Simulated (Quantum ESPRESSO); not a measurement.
Quantum ESPRESSO run on I (Cm, 4 atoms in the cell): self-consistent single point.

Method: PBE, PSlibrary ultrasoft (PBE) pseudopotentials (plane waves; Quantum ESPRESSO 7.5).

```
I
1.0
    2.40218    -3.64590     0.00000
    2.40218     3.64590     0.00000
    0.00000     0.00000     9.81937
I
4
Direct
  0.84600   0.84600   0.88809
  0.65400   0.65400   0.38300
  0.34600   0.34600   0.61700
  0.15400   0.15400   0.11700
```

Reference input (self-consistent single point, DFT, PBE, plane waves, PSlibrary ultrasoft (PBE) pseudopotentials): ecutwfc = 40 Ry; ecutrho = 240 Ry; occupations = smearing; smearing = fermi-dirac; degauss = 0.00147 Ry; potentials = {I: I.pbe-n-rrkjus_psl.1.0.0.UPF}; K_POINTS = automatic 3 3 1 0 0 0; conv_thr = 1e-08 Ry; mixing_beta = 0.7. This run's input differs from it in these lines:

```diff
@@ -17,2 +17,3 @@
    degauss = 0.00147
+   nbnd = 14
 /
```

Output, abridged:

```
     Self-consistent Calculation

     iteration #  1     ecut=    40.00 Ry     beta= 0.70

 %%%%%%%%%%%%%%%%%%%%%%%%%%%%%%%%%%%%%%%%%%%%%%%%%%%%%%%%%%%%%%%%%%%%%%%%%%%%%%
     Error in routine efermig (1):
     internal error, cannot bracket Ef
 %%%%%%%%%%%%%%%%%%%%%%%%%%%%%%%%%%%%%%%%%%%%%%%%%%%%%%%%%%%%%%%%%%%%%%%%%%%%%%

     stopping ...
```

The program stopped with an error at about iteration 1. 

The starting cell has typed, rounded lattice constants, without a prior relaxation at this level. Its lattice was rescaled by up to half a per cent. One atom was moved a little off its site on purpose.
